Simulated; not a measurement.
# InSe: response to strain

Base system: InSe in the beta-GaS type structure (space group P6_3/mmc, No. 194; a = 4.0162 Å, c = 16.9265 Å; layered, stacked along the Cartesian z axis). Axes: x lies along a and z along c of the hexagonal cell.

Strains are applied to the cell and any free atomic positions relax.

Levels (PAW, earlier PAW set): r2SCAN+rVV10 (500 eV, no spin-orbit coupling); HSE06 (420 eV, no spin-orbit coupling).

Band gaps by level, all at the geometries relaxed with r2SCAN+rVV10:

| case | r2SCAN+rVV10 | HSE06 |
|---|---|---|
| base | 0.85 eV | 1.20 eV |
| isotropic strain +2.95 % | 0.57 eV | … |
| uniaxial strain ε_yy = +1.56 % | 0.73 eV | 1.07 eV |
| strain tensor (xx, yy, zz, yz, xz, xy) = (+0.14, −0.53, −0.99, +1.58, −0.93, +0.71) % | 0.82 eV | … |

Q: Some entries are withheld; estimate them.

A: 
- isotropic strain +2.95 %, HSE06: 0.92 eV
- strain tensor (xx, yy, zz, yz, xz, xy) = (+0.14, −0.53, −0.99, +1.58, −0.93, +0.71) %, HSE06: 1.16 eV

Single points use the geometry relaxed with r2SCAN+rVV10. Stability against distortions was not tested.
